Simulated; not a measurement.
A periodic model of amorphous Si28C16N24CoH8:

```xyz
77
Lattice="10.0259 0.0000 0.0000 0.0000 10.0259 0.0000 0.0000 0.0000 10.0259" Properties=species:S:1:pos:R:3 pbc="T T T"
Si     3.7417     8.4384     8.5665
Si     7.4760     8.0245     1.4090
Si     2.1316     6.7717     0.9066
Si     4.7361     0.1638     0.7427
Si     7.3603     0.2042     5.0661
Si     6.9628     5.9099     6.4787
Si     4.0068     7.2781     4.9518
Si     6.5581     2.3318     4.5705
Si     2.2155     9.2385     5.5099
Si     4.1486     0.3503     3.6880
Si     4.9540     5.6639     9.1529
Si     4.4175     4.8651     6.9082
Si     2.1617     1.4904     1.3578
Si     6.3730     4.8814     0.7852
Si     6.5505     3.4024     6.7256
Si     6.7450     7.3100     4.4365
Si     5.1725     7.3718     1.8456
Si     2.2075     4.0428     9.3182
Si     4.2458     5.3564     2.9067
Si     7.2157     8.2380     8.4893
Si     7.3498     0.7103     8.0870
Si     4.7155     2.6631     2.1765
Si     4.4550     0.9068     7.5950
Si     5.3018     9.2705     5.6065
Si     8.8761     3.1902     8.9321
Si     2.6932     3.2557     4.2589
Si     6.5121     2.2815     9.6347
Si     9.5618     6.7961     6.9649
C      5.4720     6.2850     7.4568
C      9.6569     0.3373     6.6075
C      2.7543     1.9398     5.5181
C      2.0244     2.0383     7.9892
C      5.9223     1.9545     7.8489
C      0.0934     7.9554     0.1187
C      3.2789     4.9075     4.3734
C      0.3619     9.3292     5.8249
C      8.1953     9.4036     3.6515
C      9.6668     6.0362     5.2561
C      8.6365     8.4503     0.0020
C      5.3219     7.4322     8.4295
C      2.8270     2.8842     2.4309
C      1.1922     8.2011     9.1655
C      2.8734     1.8431     6.9488
C      1.3068     8.5002     7.8319
N      5.2079     6.8156     3.5861
N      5.3936     1.7758     0.8137
N      5.7959     8.8719     1.2800
N      7.9524     7.0867     7.3822
N      8.1486     3.5541     7.4436
N      2.5512     8.7181     7.2542
N      2.4883     7.8786     9.6710
N      0.4834     7.3984     1.2435
N      3.6002     5.6443     5.5427
N      7.4334     3.6550     0.1417
N      1.6534     5.1652     0.4650
N      3.6858     6.5244     1.6472
N      0.2621     8.3736     6.9506
N      2.8346     0.7087     4.8454
N      3.5347     4.7988     8.5147
N      9.9046     5.4910     4.2513
N      7.7007     8.1969     3.1692
N      3.4751     0.2743     1.9607
N      5.3315     4.2726     2.0691
N      4.2566    10.0029     9.0976
N      8.3690     0.5234     6.5479
N      2.7013     8.1239     4.3663
N      6.6789     6.4930     1.3535
N      5.1581     1.8212     3.6169
Co     1.1259     2.2537     9.4145
H      2.3889     3.7942     1.9867
H      9.8302     8.9705     4.9507
H      0.3431     5.9047     7.8227
H      0.1788     0.7845     7.4557
H      8.6995     9.5561     9.9878
H      7.5175     3.0028     3.6335
H      8.9411     9.9124     3.0306
H      0.7469     4.8929     0.8503
```

All values below come from PBE, scalar-relativistic without spin-orbit coupling (plane waves to 420 eV, PAW). In the spin-polarised cell the level spacing at the Fermi energy can part levels of unlike spin.

The cell was made by melting and quenching with the CHGNet potential and then relaxed with DFT. N atoms were pushed apart under 1.9 Å during the dynamics, to hinder bonds among them. The hot cell started wider than the set density and was brought back towards it in steps. It is the lowest in DFT energy of 2 quenches. It is a model cell: composition and starting density were chosen by hand, and all elements were melted together. No dispersion term was used. Its density started from a set value of 2.39 and ended at 2.28 g/cm³. The simulated quench (nominally 630 K/ps over its main leg) is rapid and tends to freeze in more defects than a deposited or slowly cooled glass has. Values belong to this one cell and scatter from quench to quench. The volume was free in the relaxation, at fixed shape. Stress components on the final sampling reach 2.1 GPa. On a 2×2×2 Γ-centred mesh force components of up to 0.21 eV/Å stay, since the relaxation ran on the zone centre alone.

Neighbours within Si-Si 2.60 Å, Si-C 2.19 Å, Si-N 2.10 Å, Si-Co 2.61 Å, Si-H 1.70 Å, C-C 1.78 Å, C-N 1.66 Å, C-Co 2.22 Å, C-H 1.32 Å, N-N 1.70 Å, N-Co 2.36 Å, N-H 1.22 Å, Co-Co 2.77 Å, Co-H 1.73 Å, H-H 0.90 Å count as bonded. Two cations that share two anions don't count as bonded, nor two that share one unless they lie closer than Si-Si 2.38 Å, Si-C 2.00 Å, Si-Co 2.54 Å, C-C 1.63 Å, C-Co 2.16 Å, Co-Co 2.70 Å.

Give the coordination numbers, mean bond lengths and angles.


```yaml
Mean coordination of Si: 3.79 (7 with 3, 20 with 4, 1 with 5)
Mean coordination of C: 3.25 (2 with 2, 8 with 3, 6 with 4)
Mean coordination of N: 2.83 (1 with 1, 3 with 2, 19 with 3, 1 with 4)
Mean coordination of Co: 4.00 (1 with 4)
Mean coordination of H: 1.00 (8 with 1)
Mean Si-N bond: 1.774 Å (spread 0.058 Å, 57 counted)
Mean Si-Si bond: 2.443 Å (spread 0.094 Å, 11 counted)
Mean Si-C bond: 1.891 Å (spread 0.076 Å, 22 counted)
Mean C-C bond: 1.461 Å (spread 0.071 Å, 7 counted)
Bond angle at Si: mean 109.3°, spread 17.0°
Bond angle at C: mean 114.5°, spread 18.3°
Bond angle at N: mean 117.8°, spread 16.6°
Bond angle at Co: mean 105.2°, spread 17.3°
```
